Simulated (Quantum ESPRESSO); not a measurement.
## Input and output of a self-consistent single point for LaLuAl4 (F-43m, 6 atoms in the cell) (Quantum ESPRESSO)

Method of the run: PBEsol, PseudoDojo standard norm-conserving (PBESOL) pseudopotentials (plane waves; Quantum ESPRESSO).

Input:

```fortran
&CONTROL
 calculation = 'scf'
 prefix = 'LaLuAl4'
 outdir = './out'
 pseudo_dir = './'
 tprnfor = .true.
 tstress = .true.
/
&SYSTEM
 ibrav = 2
 celldm(1) = 15.065085638
 nat = 6
 ntyp = 3
 ecutwfc = 110
 occupations = 'smearing'
 smearing = 'marzari-vanderbilt'
 degauss = 0.0099958
/
&ELECTRONS
 conv_thr = 1.0e-11
 mixing_beta = 0.5
/
ATOMIC_SPECIES
La   138.9055  La.upf
Lu   174.9668  Lu.upf
Al    26.9815  Al.upf
ATOMIC_POSITIONS {angstrom}
La   -5.979075000    5.979075000    5.979075000
Lu    0.000000000    0.000000000    0.000000000
Al   -2.988580848    2.988580848    2.988580848
Al   -4.983519152    2.988580848    4.983519152
Al   -4.983519152    4.983519152    2.988580848
Al   -2.988580848    4.983519152    4.983519152
K_POINTS {automatic}
5 5 5  0 0 0
```

The program printed (abridged):

```
     G-vector sticks info
     --------------------
     sticks:   dense  smooth     PW     G-vecs:    dense   smooth      PW
     Sum        3439    3439    955               133115   133115   19195

     bravais-lattice index     =            2
     lattice parameter (alat)  =      15.0651  a.u.
     unit-cell volume          =     854.7809 (a.u.)^3
     number of atoms/cell      =            6
     number of atomic types    =            3
     number of electrons       =        48.00
     number of Kohn-Sham states=           29
     kinetic-energy cutoff     =     110.0000  Ry
     charge density cutoff     =     440.0000  Ry
     scf convergence threshold =      1.0E-11
     mixing beta               =       0.5000
     number of iterations used =            8  plain     mixing
     Exchange-correlation= PBESOL
                           (   1   4  10   8   0   0   0)

     crystal axes: (cart. coord. in units of alat)
               a(1) = (  -0.500000   0.000000   0.500000 )
               a(2) = (   0.000000   0.500000   0.500000 )
               a(3) = (  -0.500000   0.500000   0.000000 )

     reciprocal axes: (cart. coord. in units 2 pi/alat)
               b(1) = ( -1.000000 -1.000000  1.000000 )
               b(2) = (  1.000000  1.000000  1.000000 )
               b(3) = ( -1.000000  1.000000 -1.000000 )

     ./La.upf
     Pseudo is Norm-conserving + core correction, Zval = 11.0
     Using radial grid of 1812 points,  8 beta functions with:

     ./Lu.upf
     Pseudo is Norm-conserving + core correction, Zval = 25.0
     Using radial grid of 2008 points,  8 beta functions with:

     ./Al.upf
     Pseudo is Norm-conserving + core correction, Zval =  3.0
     Using radial grid of 1876 points,  6 beta functions with:

     atomic species   valence    mass     pseudopotential
     La               11.00   138.90550     La( 1.00)
     Lu               25.00   174.96680     Lu( 1.00)
     Al                3.00    26.98150     Al( 1.00)

     24 Sym. Ops. (no inversion) found

   Cartesian axes

     site n.     atom                  positions (alat units)
         1        La     tau(   1) = (  -0.7500000   0.7500000   0.7500000  )
         2        Lu     tau(   2) = (   0.0000000   0.0000000   0.0000000  )
         3        Al     tau(   3) = (  -0.3748800   0.3748800   0.3748800  )
         4        Al     tau(   4) = (  -0.6251200   0.3748800   0.6251200  )
         5        Al     tau(   5) = (  -0.6251200   0.6251200   0.3748800  )
         6        Al     tau(   6) = (  -0.3748800   0.6251200   0.6251200  )

     number of k points=    10  Marzari-Vanderbilt smearing, width (Ry)=  0.0100
                       cart. coord. in units 2pi/alat
        k(    1) = (   0.0000000   0.0000000   0.0000000), wk =   0.0160000
        k(    2) = (  -0.2000000   0.2000000  -0.2000000), wk =   0.1280000
        k(    3) = (  -0.4000000   0.4000000  -0.4000000), wk =   0.1280000
   [... 7 lines left out ...]

     Dense  grid:   133115 G-vectors     FFT dimensions: (  72,  72,  72)

     Initial potential from superposition of free atoms

     starting charge      47.9788, renormalised to      48.0000

     Self-consistent Calculation

     iteration #  1     ecut=   110.00 Ry     beta= 0.50
     Davidson diagonalization with overlap
     ethr =  1.00E-02,  avg # of iterations =  3.2

     Threshold (ethr) on eigenvalues was too large:
     Diagonalizing with lowered threshold

     Davidson diagonalization with overlap
     c_bands:  1 eigenvalues not converged
     ethr =  2.47E-04,  avg # of iterations = 13.3

     total energy              =    -581.85244733 Ry
     estimated scf accuracy    <       0.13245069 Ry

     iteration #  2     ecut=   110.00 Ry     beta= 0.50
     Davidson diagonalization with overlap
     ethr =  2.76E-04,  avg # of iterations =  4.0

     total energy              =    -581.88898428 Ry
     estimated scf accuracy    <       0.04146261 Ry

     iteration #  3     ecut=   110.00 Ry     beta= 0.50
     Davidson diagonalization with overlap
     c_bands:  1 eigenvalues not converged
     ethr =  8.64E-05,  avg # of iterations =  9.8

     total energy              =    -581.89617810 Ry
     estimated scf accuracy    <       0.00297129 Ry

   [... 10 blocks of this kind left out ...]

     iteration # 14     ecut=   110.00 Ry     beta= 0.50
     Davidson diagonalization with overlap
     ethr =  2.21E-12,  avg # of iterations =  4.0

     total energy              =    -581.89940631 Ry
     estimated scf accuracy    <          1.8E-10 Ry

     iteration # 15     ecut=   110.00 Ry     beta= 0.50
     Davidson diagonalization with overlap
     ethr =  3.75E-13,  avg # of iterations =  7.9

     End of self-consistent calculation

          k = 0.0000 0.0000 0.0000 ( 16625 PWs)   bands (ev):

   -45.7938 -21.6257 -16.4339 -16.4339 -16.4339  -5.4848  -5.4848  -5.4848
     1.6150   5.5934   5.6089   5.6089   5.6089   5.6131   5.6131   5.6131
     6.9245   7.6993   7.6993   7.6993   8.3891   8.3891   8.3891   8.4175
     8.4175  10.7824  12.7467  12.7467  12.7467

          k =-0.2000 0.2000-0.2000 ( 16658 PWs)   bands (ev):

   -45.7938 -21.6258 -16.4342 -16.4342 -16.4335  -5.5091  -5.4857  -5.4857
     1.9398   5.5205   5.6022   5.6082   5.6082   5.6132   5.6135   5.6135
     5.8270   7.1925   7.1925   7.5079   8.4176   8.4176   9.4309   9.4309
     9.4681  11.6527  12.3125  12.6153  12.6153

   [... 8 blocks of this kind left out ...]

     the Fermi energy is    10.5587 ev

!    total energy              =    -581.89940631 Ry
     estimated scf accuracy    <          2.4E-12 Ry
     smearing contrib. (-TS)   =      -0.00020708 Ry
     internal energy E=F+TS    =    -581.89919923 Ry

     The total energy is F=E-TS. E is the sum of the following terms:
     one-electron contribution =    -403.46763337 Ry
     hartree contribution      =     239.88249301 Ry
     xc contribution           =     -99.05166934 Ry
     ewald contribution        =    -319.26238953 Ry

     convergence has been achieved in  15 iterations

     Forces acting on atoms (cartesian axes, Ry/au):

     atom    1 type  1   force =     0.00000000    0.00000000    0.00000000
     atom    2 type  2   force =     0.00000000    0.00000000    0.00000000
     atom    3 type  3   force =    -0.00020908    0.00020908    0.00020908
     atom    4 type  3   force =     0.00020908    0.00020908   -0.00020908
     atom    5 type  3   force =     0.00020908   -0.00020908    0.00020908
     atom    6 type  3   force =    -0.00020908   -0.00020908   -0.00020908

     Total force =     0.000724     Total SCF correction =     0.000000

          total   stress  (Ry/bohr**3)                   (kbar)     P=      -24.39
  -0.00016579  -0.00000000  -0.00000000          -24.39       -0.00       -0.00
  -0.00000000  -0.00016579   0.00000000           -0.00      -24.39        0.00
  -0.00000000   0.00000000  -0.00016579           -0.00        0.00      -24.39

   JOB DONE.
```

The run converged in 15 iterations.

The starting cell comes from a database of computed structures (which also holds hypothetical and non-ambient phases and stackings), without a prior relaxation at this level. Spin-orbit coupling is off.

Cost on one core of a shared machine: roughly 6 min.
